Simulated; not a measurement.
The reference is GaN in the zinc blende structure (space group F-43m, No. 216; a = 4.549 Å).

The other end (x = 1) is AlN in the zinc blende structure (space group F-43m, No. 216): 10.67 Å³/atom, gap 3.31 eV; this end may not be an ambient phase.

Level of theory: PBE, PAW, cutoff 420 eV, no SOC.

For the base:

```
Property                 Result
---------------  --------------
Gap character       direct at Γ
Electron mass    0.14 mₑ (at Γ)
Volume per atom        11.76 Å³
Band gap                1.54 eV
```

The change: Al replaces 50.0 % of the Ga, ordered in a cell of 8 atoms (starting symmetry Pmn2_1) and fully relaxed.

Tabulated Pauling electronegativity and covalent radius: Ga 1.81, 1.22 Å; Al 1.61, 1.21 Å.

Starting cell:

```xyz
8
Lattice="0.0000 -2.2385 -2.2385 -4.4770 0.0000 0.0000 0.0000 4.4770 -4.4770" Properties=species:S:1:pos:R:3 pbc="T T T"
N     -1.1193     3.3578    -5.5963
N     -3.3578     3.3578    -3.3578
N     -1.1193     1.1193    -3.3578
N     -3.3578     1.1193    -1.1193
Ga     0.0000     0.0000     0.0000
Ga    -2.2385     2.2385    -4.4770
Al     0.0000     2.2385    -2.2385
Al    -2.2385     0.0000    -2.2385
```

Task: What does the calculation give for the mean first-shell distances, gap character, electron mass, volume per atom and band gap after the change?

Result: The mean first-shell distances comes out as Ga–N 1.967 Å (end compound 1.970 Å), Al–N 1.909 Å (end compound 1.907 Å); the gap character (in this cell's own zone, which can be folded) changes from direct at Γ to indirect, Y → Γ; the electron mass goes from 0.14 mₑ (at Γ) to 0.22 mₑ along a, 0.22 mₑ along b, 0.23 mₑ along c (at Γ); the volume per atom drops by 0.56 Å³, from 11.76 Å³ to 11.20 Å³; the band gap rises by 0.99 eV (1.54 eV → 2.53 eV).

These are small ordered cells, not random alloys; other orderings at the same x differ. Masses are band curvatures over ±0.01 Å⁻¹ around the edge. No phonon test of stability was made. This is not the structure that GaN has at room temperature and ambient pressure. This is not the structure that AlN has at room temperature and ambient pressure. Labels are those of the standard path for the cell's own space group.
